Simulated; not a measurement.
Ag: response to strain

Base system: Ag in the fcc (Cu type) structure (space group Fm-3m, No. 225; a = 4.148 Å; relaxed with 0.1 eV smearing). Axes: x, y, z lie along the cube axes.

Strains are applied to the cell and any free atomic positions relax; under biaxial strain the out-of-plane vector relaxes too.

Level of theory: plane-wave PAW DFT at the PBE level (unnamed code 420 eV), without spin-orbit coupling.

Notes on the quantities. energy relative to the base: free energy F; pressure: mean of the normal stresses, compression positive.

```json
[
 {"case": "base", "volume per atom": "17.85 Å³", "energy relative to the base": "0 meV/atom", "pressure": "0.0 GPa"},
 {"case": "biaxial strain −0.84 %, plane normal [001], relaxed out of plane", "volume per atom": "17.77 Å³", "energy relative to the base": "___", "pressure": "0.4 GPa"},
 {"case": "biaxial strain +1.25 %, plane normal [001], relaxed out of plane", "volume per atom": "17.95 Å³", "energy relative to the base": "+1.1 meV/atom", "pressure": "-0.5 GPa"},
 {"case": "biaxial strain +1.56 %, plane normal [110], relaxed out of plane", "volume per atom": "18.13 Å³", "energy relative to the base": "___", "pressure": "-1.3 GPa"},
 {"case": "isotropic strain −4.58 %", "volume per atom": "15.51 Å³", "energy relative to the base": "+120 meV/atom", "pressure": "19.2 GPa"},
 {"case": "isotropic strain +3.79 %", "volume per atom": "19.95 Å³", "energy relative to the base": "+55 meV/atom", "pressure": "-7.3 GPa"},
 {"case": "uniaxial strain ε_xx = −5.27 %", "volume per atom": "16.91 Å³", "energy relative to the base": "+19 meV/atom", "pressure": "5.8 GPa"},
 {"case": "uniaxial strain ε_zz = −4.96 %", "volume per atom": "16.96 Å³", "energy relative to the base": "+17 meV/atom", "pressure": "5.4 GPa"},
 {"case": "uniaxial strain ε_zz = −1.80 %", "volume per atom": "17.53 Å³", "energy relative to the base": "+2.1 meV/atom", "pressure": "___"},
 {"case": "uniaxial strain ε_zz = +0.14 %", "volume per atom": "17.87 Å³", "energy relative to the base": "0.0 meV/atom", "pressure": "-0.1 GPa"}
]
```

Problem. Some entries are withheld; estimate them.

Solution. 
- biaxial strain −0.84 %, plane normal [001], relaxed out of plane, energy relative to the base: +0.6 meV/atom
- biaxial strain +1.56 %, plane normal [110], relaxed out of plane, energy relative to the base: +3.5 meV/atom
- uniaxial strain ε_zz = −1.80 %, pressure: 1.7 GPa

A biaxial case was relaxed in a doubled cell and then solved in the primitive one. No phonon test of stability was made.
